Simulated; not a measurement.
Consider GaAgS2 in the chalcopyrite structure (space group I-42d, No. 122).

```
CELL_PARAMETERS angstrom
     -2.82565     2.82565     5.24939
      2.82565    -2.82565     5.24939
      2.82565     2.82565    -5.24939
ATOMIC_POSITIONS crystal
  Ag 0.75000 0.25000 0.50000
  Ag 0.00000 0.00000 0.00000
  Ga 0.25000 0.75000 0.50000
  Ga 0.50000 0.50000 0.00000
  S  0.15673 0.12500 0.53173
  S  0.59327 0.62500 0.46827
  S  0.37500 0.84327 0.96827
  S  0.87500 0.40673 0.03173
```

Levels (PAW): PBEsol (420 eV, no spin-orbit coupling); r2SCAN (500 eV, spin-orbit coupling left out); HSE06 (420 eV, no SOC).

At the geometry relaxed with PBEsol, these levels gave the following band gaps, in shuffled order: (a) 0.93 eV, (b) 2.18 eV, (c) 1.51 eV.

**Question.** Match each gap to its level.

**Answer.** (a) PBEsol; (b) HSE06; (c) r2SCAN.

Single points use the geometry relaxed with PBEsol. Whether these cells are dynamically stable was not tested.
